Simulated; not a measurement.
## Cohesive energy of CsCl-type AlPd (structure not from a measured cell) at several levels of theory

No measured value is used here.

**Question.** Put these levels in order of the cohesive energy that they give for CsCl-type AlPd (structure not from a measured cell), smallest first: PBE, PBE-D3(BJ), r²SCAN.

**Answer.** PBE (4.44 eV/atom), r²SCAN (4.73 eV/atom), PBE-D3(BJ) (4.96 eV/atom)

Unless a cell is named, each level is at its own relaxed cell (PBE 14.55, PBE-D3(BJ) 14.01, r²SCAN 14.21 Å³/atom).

r²SCAN, PBE, PBE-D3(BJ): the relaxation could not lower the start's symmetry, so the cell can be a saddle point above a distorted one. Each level is taken at its own relaxed cell. Cutoffs differ between the levels. The program's density-functional and Hartree–Fock values are scalar-relativistic unless marked +SOC, with PAW data made under PBE.
